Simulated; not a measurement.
A self-consistent single point of NiPtF₆ (R3, 8 atoms in the cell) with the unnamed code.

Method of the run: PBEsol, default PAW files made with PBE (plane waves; the unnamed code).

The change in words: lattice scaled by 0.98; kpoints.mp_grid.grid: 5 5 5 → 4 4 4. Reference geometry:
```xyz
8
Lattice="2.4633 1.4222 4.5644 -2.4633 1.4222 4.5644 0.0000 -2.8444 4.5644" Properties=species:S:1:pos:R:3 pbc="T T T"
Ni     0.0000     0.0000     0.0500
Pt     0.0000     0.0000     6.8466
F      1.6043    -0.0423     7.9858
F     -1.6043     0.0423     5.7074
F     -0.7655     1.4105     7.9858
F      0.7655    -1.4105     5.7074
F     -0.8388    -1.3682     7.9858
F      0.8388     1.3682     5.7074
```
Moments meant for the start (each program seeds them in its own way; μB, in the order of the atoms Ni Pt F F F F F F): 2.0 0.0 0.0 0.0 0.0 0.0 0.0 0.0.

Reference input (self-consistent single point, DFT, PBEsol, plane waves, default PAW files made with PBE): basis.ecutwfc = 420 eV; kpoints.mp_grid.grid = 5 5 5; hamiltonian.xc = pbesol; hamiltonian.pseudopotentials = {kind: paw} (the program's default PAW files); magnetization.spin_polarized = true; scf.occupations.method = fermi_dirac; scf.occupations.width = 0.02 eV. This run's input differs from it in these lines:

Unnamed-code input:
```diff
@@ -2,5 +2,5 @@
   lattice:
-    - [2.46330000, 1.42218700, 4.56440800]
-    - [-2.46330000, 1.42218700, 4.56440800]
-    - [0.00000000, -2.84437400, 4.56440800]
+    - [2.41403400, 1.39374300, 4.47312000]
+    - [-2.41403400, 1.39374300, 4.47312000]
+    - [0.00000000, -2.78748700, 4.47312000]
   atoms:
@@ -18,3 +18,3 @@
   mp_grid:
-    grid: [5, 5, 5]
+    grid: [4, 4, 4]
 hamiltonian:
```

Output (repeated stretches shortened):

```
SCF iter   1: F=—  HF=-22994.153824 eV  |F-HF|=—  |Δ(HF+E_count)|=         —  Δρ=2.70e-1 (↑1.00e-1 ↓2.70e-1)  dr2=9.64e1  dr2_m=7.74e0  M=0.050 μB ∫|m|=0.109 μB  β_m=0.30  ethr=3.10e-3  ⟨swp⟩=6.3  Hψ=5236  notcnv=0
Mixer restart at iter 1: flushing history
all-band conjugate gradients solve this SCF's bands
preconditioner: auto → Kerker (q_TF=auto, 2.663 Å⁻¹)
spin=Collinear: Kerker preconditioning applied to the charge; magnetization (m = ρ↑ − ρ↓) channel mixes plain (no charge-response kernel on spin).
   [... lines left out ...]
SCF iter  12: F=—  HF=-22986.387597 eV  |F-HF|=—  |Δ(HF+E_count)|=   3.21e-7  Δρ=3.45e-6 (↑3.34e-6 ↓3.45e-6)  dr2=5.29e-8  dr2_m=9.00e-10  M=2.000 μB ∫|m|=2.078 μB  β_m=0.87  ethr=5.25e-10  ⟨swp⟩=2.0  Hψ=1978  notcnv=0  defer=108
SCF iter  13: F=-22986.387597 eV  HF=-22986.387597 eV  |F-HF|=1.91e-9  |Δ(HF+E_count)|=   2.26e-8  Δρ=1.35e-6 (↑1.23e-6 ↓1.35e-6)  dr2=7.87e-9  dr2_m=1.34e-10  M=2.000 μB ∫|m|=2.078 μB  ethr=6.78e-11  ⟨swp⟩=9.8  Hψ=5642  notcnv=0
SCF 1 converged in 13 iterations: F = -22986.387597 eV  dr2 = 7.87e-9
Magnetization: 2.0000 μB (40.0000 up, 38.0000 down)
Absolute magnetization: 2.0788 μB (∫|ρ↑−ρ↓|, with the PAW one-centre terms)
Spin contamination: 0.0108 ħ² per cell (⟨S²⟩ above its minimum at these occupations)
Per-site moments (μB) at R_I (Å): [(1.563649188829709, 0.7918148718996862), (0.04720954215330219, 0.7956009786601244), (0.047822806753265994, 0.7956009786601245), (0.05322441260086284, 0.7918148718996864), (0.04782280675326569, 0.7956009786601245), [...]
Free energy (F): -22986.387597 eV
Internal energy: -22986.387597 eV  (E = F + TS)
E sigma→0 (E₀):  -22986.387597 eV
Fermi energy:    7.593116 eV
--- Forces (eV/Å), atoms counted from 1 ---
  atom   1  Ni    -0.00000000     0.00000003    -0.71540841
   [... lines left out ...]
  atom   8  F     -0.02799153     0.37257673    -0.13268829
--- Stress (GPa, compression-positive) ---
        6.533843       0.000007       0.000000
       -0.000007       6.533843       0.000000
       -0.000000       0.000000       6.517578
  P = ⅓ Tr σ = 6.5284 GPa (65.284 kbar)
  The stress holds the Pulay correction. Without it, at fixed plane waves, as pw.x and ABINIT print it: P = 5.6212 GPa
```

The run converged in 13 iterations. Against the reference run the free energy goes up by 7.1 meV/atom, the pressure goes from -2.76 to 6.53 GPa, the largest force goes from 0.566 to 0.715 eV/Å, the gap on the mesh goes from 0.970 to 1.050 eV and the size of the net moment stays at 0.25 μB/atom.

The starting cell comes from a database of computed structures (which also holds hypothetical and non-ambient phases and stackings), without a prior relaxation at this level. Its lattice was rescaled by up to half a per cent. One atom was moved a little off its site on purpose. For this run, on top of that: lattice scaled by 0.98. Spin-orbit coupling is off. With one magnetic atom in the cell only a parallel order is possible. With a pressure of about 7 GPa the cell is away from its equilibrium volume at this level. The unnamed code's pressure includes its estimate of the finite-basis (Pulay) stress. Without the estimate this run gives 5.62 GPa.
